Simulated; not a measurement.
```xyz
16
Lattice="0.0000 4.5699 4.5699 4.5699 0.0000 4.5699 4.5655 4.5655 0.0044" Properties=species:S:1:pos:R:3 pbc="T T T"
C     -0.0070     0.0017    -0.0017
C      2.2474     2.3199     0.0375
C      2.2867     0.0017     2.2919
Ge     4.5739     2.2889     2.2809
C      0.0303     2.3152     2.2547
C      2.2474     4.5323     2.2500
C      2.2867     2.2780     4.5681
C      4.6048     4.5323     4.6074
Si     1.1363     1.1546     1.1487
Si     3.3120     3.5337     1.0362
Si     3.3203     1.0354     3.5345
Si     5.8186     3.5337     3.5429
Si     1.1363     3.4212     3.4153
Ge     3.4251     5.7100     3.4297
Si     3.4396     3.4212     5.7185
Si     5.8186     5.5969     5.6061
```

The mixing enthalpy is taken against the end members in the diamond type, relaxed in the same cell and mesh.

Calculation: PBE (plane waves to 420 eV, PAW). No spin–orbit coupling; PBE gaps are too small against experiment. Its k-point mesh 4×4×4, Fermi–Dirac width 0.01 eV.

### Question
Give the composition and order of this alloy cell, and its volume, bond lengths, mixing enthalpy and gap.

### Answer
A 16-atom cell of (Si,Ge,C) started in the diamond structure, site fractions Si 0.438, Ge 0.125, C 0.438, short-range order -0.66 among the nearest mixed sites (0 is random, a negative value favours unlike neighbours), space group R3m at the end, an ordered arrangement that its symmetry holds.
```
Item                                                                                               Value
----------------------------------------------------------  --------------------------------------------
volume per atom                                                                                 11.91 Å³
C–Si bonds                                                  1.940 Å on average, from 1.898 to 1.990 (24)
C–Ge bonds                                                   2.038 Å on average, from 2.028 to 2.041 (4)
Ge–Si bonds                                                  2.167 Å on average, from 2.166 to 2.171 (4)
mixing enthalpy per site of the mixed sublattice                                                  90 meV
departure of the mean lattice parameter from Vegard's line                                        -2.3 %
PBE gap over the mesh and listed points off it                                       closed or nearly so
```
